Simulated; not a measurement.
Start of a relaxation of (Ca,Ba)F2 alloy cell BaCaF4 (fluorite start), prepared with a machine-learned potential:

```
CELL_PARAMETERS angstrom
      0.00000     5.84516     5.84516
      6.08070     0.00000     5.84516
      6.08070     5.84516     0.00000
ATOMIC_POSITIONS crystal
  Ba 0.00000 0.00000 0.00000
  Ca 0.00000 0.00000 0.50000
  Ca 0.00000 0.50000 0.00000
  Ba 0.00000 0.50000 0.50000
  Ba 0.50000 0.00000 0.00000
  Ca 0.50000 0.00000 0.50000
  Ca 0.50000 0.50000 0.00000
  Ba 0.50000 0.50000 0.50000
  F  0.38912 0.36088 0.36088
  F  0.36088 0.38912 0.88912
  F  0.36088 0.88912 0.38912
  F  0.38912 0.86088 0.86088
  F  0.88912 0.36088 0.36088
  F  0.86088 0.38912 0.88912
  F  0.86088 0.88912 0.38912
  F  0.88912 0.86088 0.86088
  F  0.11088 0.13912 0.13912
  F  0.13912 0.11088 0.61088
  F  0.13912 0.61088 0.11088
  F  0.11088 0.63912 0.63912
  F  0.61088 0.13912 0.13912
  F  0.63912 0.11088 0.61088
  F  0.63912 0.61088 0.11088
  F  0.61088 0.63912 0.63912
```

The numbers are results of r2SCAN (plane waves to 500 eV, PAW), not measurements. Scalar-relativistic, without spin–orbit coupling. Its k-point mesh 4×4×4, Fermi–Dirac width 0.01 eV.

Held fixed: nothing of the cell; free forces relaxed under 0.03 eV/Å.

**Question.** What does it relax into, and how much energy is released?

**Answer.** The energy falls by 0.222 eV, and the end has space group P4/mmm, which the start had and the run cannot lower.

```
CELL_PARAMETERS angstrom
      0.00000     5.75187     5.75187
      5.97134     0.00000     5.75187
      5.97134     5.75187     0.00000
ATOMIC_POSITIONS crystal
  Ba 0.00000 0.00000 0.00000
  Ca 0.00000 0.00000 0.50000
  Ca 0.00000 0.50000 0.00000
  Ba 0.00000 0.50000 0.50000
  Ba 0.50000 0.00000 0.00000
  Ca 0.50000 0.00000 0.50000
  Ca 0.50000 0.50000 0.00000
  Ba 0.50000 0.50000 0.50000
  F  0.38841 0.36159 0.36159
  F  0.36159 0.38841 0.88841
  F  0.36159 0.88841 0.38841
  F  0.38841 0.86159 0.86159
  F  0.88841 0.36159 0.36159
  F  0.86159 0.38841 0.88841
  F  0.86159 0.88841 0.38841
  F  0.88841 0.86159 0.86159
  F  0.11159 0.13841 0.13841
  F  0.13841 0.11159 0.61159
  F  0.13841 0.61159 0.11159
  F  0.11159 0.63841 0.63841
  F  0.61159 0.13841 0.13841
  F  0.63841 0.11159 0.61159
  F  0.63841 0.61159 0.11159
  F  0.61159 0.63841 0.63841
```
